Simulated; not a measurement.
Consider CdS in the wurtzite structure (space group P6_3mc, No. 186; a = 4.1962 Å, c = 6.8295 Å). Axes: x lies along a and z along c of the hexagonal cell.

Method: Kohn–Sham DFT with the PBE functional, run with PAW and 420 eV plane waves, spin-orbit coupling left out.

Before the change:

```
Item        Value
--------  -------
Band gap  1.11 eV
```

The change: tensor shear ε_yz = +1.01 % (engineering shear γ = 0.0202); the atoms relax in the strained cell.

Task: Estimate the effect on the band gap.

Result: The band gap shrinks by 0.02 eV (1.11 eV → 1.09 eV).

Task: Predict the new energy relative to the base.

Result: The energy rises by 0.5 meV/atom.

Whether these cells are dynamically stable was not tested.
